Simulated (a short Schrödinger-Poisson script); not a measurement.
**MOS inversion layer, ZrO2 on p-type Si(100)**

Structure: MOS inversion layer, ZrO2 on p-type Si(100), at 300 K.

```tsv
layer	material	thickness (nm)	Na (cm⁻³)
1	ZrO2	9.9	-
2	Si	1800	5.6e16
```

Constants are typed, rounded textbook-type inputs, not results; the design itself was drawn at random and stands for no fabricated device. ZrO2: permittivity 25, conduction-band edge (eV) 1.45, gap (eV) 5.7, electron mass (mₑ) 0.3. Si: permittivity 11.7, conduction-band edge (eV) 0, gap (eV) 1.124, Nv at 300 K (cm⁻³) 3.1e19.

Channel valleys (confinement mass, in-plane density-of-states mass, number): Δ2 0.916, 0.19, 2; Δ4 0.19, 0.417, 4. At the gate the conduction-band edge of layer 1 lies 1.46 eV − eVg above the Fermi level of the channel; the field vanishes at the back. Gaps are held at their typed values at every temperature. Mesh 0.03 nm at interfaces.

From a short Schrödinger-Poisson script (our own, NumPy): 1D Poisson equation in equilibrium, electrons quantum, Hartree (BenDaniel-Duke, 12 states a valley, the channel's in-plane mass for all, wave functions ending at the dielectric), parabolic valleys, classical holes, full ionisation, no traps, pinning or gate leakage.

```tsv
Vg (V)	electrons (cm⁻²)	C (μF/cm²)	Δ2 E0 (meV)	Δ2 E1 (meV)	Δ4 E0 (meV)	Δ4 E1 (meV)
-0.25	2.20e7	0.0830	346.6	374.8	372.6	419.6
-0.15	8.03e8	0.0818	252.2	281.9	279.5	328.9
-0.05	2.70e10	0.208	159.8	191.1	188.7	240.5
0.05	3.21e11	0.860	92.5	128.0	125.4	180.8
0.15	9.87e11	1.25	58.5	100.7	98.0	157.7
0.25	1.82e12	1.43	37.7	86.8	84.0	147.6
0.35	2.75e12	1.53	22.7	78.2	75.3	142.0
0.45	3.73e12	1.60	10.7	72.1	69.2	138.4
0.55	4.74e12	1.65	0.6	67.5	64.5	135.9
0.65	5.78e12	1.68	-8.3	63.7	60.7	134.1
0.75	6.84e12	1.71	-16.4	60.4	57.4	132.6
```

Subbands count from the Fermi level.
